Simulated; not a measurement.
Starting structure for the (10-10) surface of wurtzite BeO in its 1x1 cell (cut with top plane Be + O, bottom plane Be + O), outermost plane spacing 0.78 Å in the ideal cut.

```xyz
24
Lattice="2.7118 0.0000 0.0000 0.0000 4.4045 0.0000 0.0000 0.0000 29.0000" Properties=species:S:1:pos:R:3 pbc="T T T"
Be     1.3559     4.4006     8.2373
O      1.3559     1.6600     8.2373
Be     0.0000     2.1983     9.0202
O      0.0000     3.8623     9.0202
Be     0.0000     4.4006    10.5858
O      0.0000     1.6600    10.5858
Be     1.3559     2.1983    11.3687
O      1.3559     3.8623    11.3687
Be     1.3559     4.4006    12.9343
O      1.3559     1.6600    12.9343
Be     0.0000     2.1983    13.7172
O      0.0000     3.8623    13.7172
Be     0.0000     4.4006    15.2828
O      0.0000     1.6600    15.2828
Be     1.3559     2.1983    16.0657
O      1.3559     3.8623    16.0657
Be     1.3559     4.4006    17.6313
O      1.3559     1.6600    17.6313
Be     0.0000     2.1983    18.4142
O      0.0000     3.8623    18.4142
Be     0.0000     4.4006    19.9798
O      0.0000     1.6600    19.9798
Be     1.3559     2.1983    20.7627
O      1.3559     3.8623    20.7627
```

Method: PBE (plane waves to 420 eV, PAW).

Model: 24-atom slab, Be12O12, 12.5 Å thick at the start, 9x6x1 mesh, Fermi-Dirac 0.025 eV, dipole correction, all atoms relaxed; start symmetry kept, larger cells not searched; no spin, no spin-orbit, no U.

Which atoms move most when this structure relaxes, how far, and what energy is gained?

the energy falls by 1.31 eV. Moves over a fifth of the largest (Å, atoms counted from 1):

```tsv
atom	Δx	Δy	Δz
Be1	0.00	0.14	0.27
Be23	0.00	0.14	-0.27
Be3	0.00	-0.02	-0.12
Be21	0.00	-0.02	0.12
```

Path of the relaxation:

```tsv
step	E − E_final (eV)
1	1.308
2	0.436
3	0.120
4	0.017
5	0.016
6	0.000
7	0.000
```
